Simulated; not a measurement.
# Point defect Al on the Si site + O vacancy (Al_Si+V_O) in alpha quartz

Method: PBE, PAW (plane waves to 420 eV). Cell: 72 sites, 2×2×2 repeats of a cell of 9 atoms; final energies on a 2×2×2 Γ-centred mesh. Sites at the start: the Si site; O 1.63 Å away. Charged cells carry a point-charge image correction with potential alignment at far atoms. Dielectric constants: PBE linear response of the host. Host gap at this level: 5.68 eV. Finite-size and sampling errors can reach tenths of an eV here. Levels are measured in PBE's own, too narrow, gap. Spin–orbit coupling is left out. Each state is the lowest found from its start.

Formation energies E_f are given with the Fermi level at the valence-band maximum. Chemical conditions: O-rich (Δμ(O) = 0.00 eV, Δμ(Si) = -8.33 eV, Δμ(Al) = -7.45 eV, bounded by corundum; only phases computed here count, gases as isolated molecules at 0 K); Si-rich (Δμ(O) = -4.16 eV, Δμ(Si) = 0.00 eV, Δμ(Al) = -1.20 eV, bounded by corundum; only phases computed here count, gases as isolated molecules at 0 K). Reference phases: Al: fcc Al, O: O2 molecule in a box, Si: silicon.

In at least one state atoms left their starting sites on relaxation (a large move, or an atom on the emptied site), so the name describes the start.

The name describes the start; the neighbours show where the atoms ended.

Charges with a result: +1, 0, −1. Others weren't obtained, and one of them could lie lower, also by skipping a charge.

```json
[
 {"charge": "+1†", "moment (μB)": "not spin-polarised", "point group": "–", "largest move off a lattice site (Å)": "1.50", "neighbours of the last Al atom of the defect at the end (Å)": "O 1.66, O 1.68, O 1.70, Si 2.91, Si 3.04, O 3.06, Si 3.23", "image correction with alignment (eV)": "0.01", "E_f, O-rich (eV)": "–", "E_f, Si-rich (eV)": "–"},
 {"charge": "0", "moment (μB)": "1.0", "point group": "C1", "largest move off a lattice site (Å)": "1.47", "neighbours of the last Al atom of the defect at the end (Å)": "O 1.76, O 1.76, O 1.77, Si 3.12, Si 3.16, Si 3.22", "image correction with alignment (eV)": "0.00", "E_f, O-rich (eV)": "6.66", "E_f, Si-rich (eV)": "4.58"},
 {"charge": "−1", "moment (μB)": "not spin-polarised", "point group": "C1", "largest move off a lattice site (Å)": "0.33", "neighbours of the last Al atom of the defect at the end (Å)": "O 1.75, O 1.75, O 1.76, Si 2.56, Si 3.17, Si 3.21, Si 3.23", "image correction with alignment (eV)": "0.48", "E_f, O-rich (eV)": "7.44", "E_f, Si-rich (eV)": "5.35"}
]
```

† Not settled in this cell, so no level is given: charge +1: a large or scattered potential alignment.

Point groups are those of the whole cell at tolerances of 0.03 and 0.1 Å ("near" where only the looser one holds); none is given for unsettled states.

Transition levels above the valence-band maximum: ε(0/−1) = 0.78 eV. With a charge missing or unsettled, these needn't be thermodynamic levels.

Flagged in the runs: a doubtful potential alignment, a host whose relaxation on this sampling wasn't shown to rest, a strain field that reaches the edge of the cell.

All states together cost about 80 core-minutes (a rough figure).
